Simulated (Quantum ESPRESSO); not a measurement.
**Short convergence ladders for a (001) slab of SrTe (cut from a parent of space group no. 225; 4 atoms in the cell)**

```xyz
4
Lattice="4.7235 0.0000 0.0000 0.0000 4.7235 0.0000 0.0000 0.0000 17.3400" Properties=species:S:1:pos:R:3 pbc="T T T"
Sr     0.0000     0.0000    10.3400
Sr    -2.3617     2.3617     7.0000
Te    -2.3617     2.3617    10.3400
Te     0.0000     0.0000     7.0000
```

Base method: PBE, GBRV 1.5 ultrasoft (PBE) pseudopotentials (plane waves; Quantum ESPRESSO).

Base settings: ecutwfc = 40 Ry; ecutrho = 200 Ry; occupations = smearing; smearing = fd; degauss = 0.0036749 Ry; mixing_mode = local-TF; potentials = {Sr: sr_pbe_v1.uspp.F.UPF, Te: te_pbe_v1.uspp.F.UPF}; K_POINTS = automatic 3 3 1 0 0 0; conv_thr = 1e-09 Ry; mixing_beta = 0.2.

The count of work is k-points × plane waves × bands × iterations; it is no time. Core times come from one kind of shared machine, to one figure; runs under 30 s give none.

**The k-point mesh**

Only quantities that move along the ladder and can be compared are tabulated.

| K_POINTS | free energy less the last step's (meV/atom) | largest difference of a force vector from the last step's (eV/Å) | gap on the mesh (eV) | count of work / last | core time / last (rough) |
|---|---|---|---|---|---|
| automatic 2 2 1 0 0 0 | 126.84 | 0.112 | 2.009 | 0.061 | 0.3 |
| automatic 3 3 1 0 0 0 | 15.73 | 0.010 | 2.044 | 0.060 | 0.2 |
| automatic 5 5 1 0 0 0 | 0.80 | 0.001 | 2.052 | 0.11 | 0.3 |
| automatic 18 18 1 0 0 0 | 0.00 | 0.000 | 2.052 | 1.0 | 1 |

Coarsest K_POINTS that holds the free energy within 2 meV/atom of the last step, with all finer ones: automatic 5 5 1 0 0 0, at 0.11 of the last step's count of work and about 0.3 of the last step's time; the step before is off by 16 meV/atom.

Coarsest K_POINTS that holds the forces within 0.02 eV/Å of the last step, with all finer ones: automatic 3 3 1 0 0 0, at 0.060 of the last step's count of work and about 0.2 of the last step's time; the step before is off by 0.11 eV/Å.

**The depth of the slab**

Surface energy = (E_slab − N e_bulk)/2A, with e_bulk from the bulk crystal on its finest mesh (165 k-points); errors per atom of slab and bulk, whose meshes differ, grow with N. The slabs' 3 × 3 mesh leaves the thinnest slab about 16 meV/atom too high, and an error of that size per added atom accounts for most of the steady rise in surface energy below: it is an artefact of the mesh, not an effect of depth.

The mesh stays at the base's, so the ladder's end is converged at best in this setting alone.

Only quantities that move along the ladder and can be compared are tabulated.

```tsv
atoms	unrelaxed surface energy (J/m²)	gap on the mesh (eV)	count of work / last	core time / last (rough)
4	0.308	2.044	0.046	0.06
8	0.330	1.850	0.14	0.3
12	0.349	1.782	0.33	0.4
20	0.386	1.733	1.0	1
```

State of the gap on the mesh at the end of the ladder: still drifting one way, by 0.12 eV over the last two steps, so the last step is no safe reference.

Smallest size that holds the unrelaxed surface energy within 0.05 J/m²: not settled: the last two steps still differ by 0.038 J/m², over half the tolerance, so the ladder does not show it.

On the base run: the starting cell has typed, rounded lattice constants, without a prior relaxation at this level. The slab is cut from that crystal, and its faces are unrelaxed. Its lattice was rescaled by up to half a per cent. Spin-orbit coupling is off. Spin polarisation is off, though cut faces can carry moments; a gap of a slab can lie between surface states.
